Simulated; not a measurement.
zinc blende AlAs, (110) cell, strained to ZnS (held in plane at the lattice of ZnS): strain -4.97 and -4.98 % in plane, +3.59 % along the normal after relaxing.

```xyz
4
Lattice="3.8493 0.0000 0.0000 0.0000 5.4433 0.0000 0.0000 0.0000 4.1960" Properties=species:S:1:pos:R:3 pbc="T T T"
Al     0.0000    -0.0420     0.0000
As     1.9246     1.4029     0.0000
Al     1.9246     2.6797     2.0980
As     0.0000     4.1245     2.0980
```

Methods: PBE (plane waves to 420 eV, PAW); PBE with spin-orbit coupling (plane waves to 420 eV, PAW); HSE06 (plane waves to 420 eV, PAW). Geometries and values that name no level are of the first. Values not marked SOC have no spin–orbit coupling; PBE gaps are too small against experiment. Its k-point mesh 8×6×8, Fermi–Dirac width 0.01 eV. HSE06 ran on meshes of its own (5×4×5); its edges and gaps are taken over the mesh and over extra points off it, mostly where PBE has its edges.

All levels ran on one geometry.

| level | mesh | gap (eV) | valence edge over the mean potential (eV) | conduction edge (eV) |
|---|---|---|---|---|
| PBE | 8×6×8 | 0.56 | 1.79 | 2.35 |
| HSE06 | 5×4×5 | 1.17 | 1.35 | 2.52 |
| PBE+SOC | 8×6×8 | 0.52 | 1.83 | 2.35 |
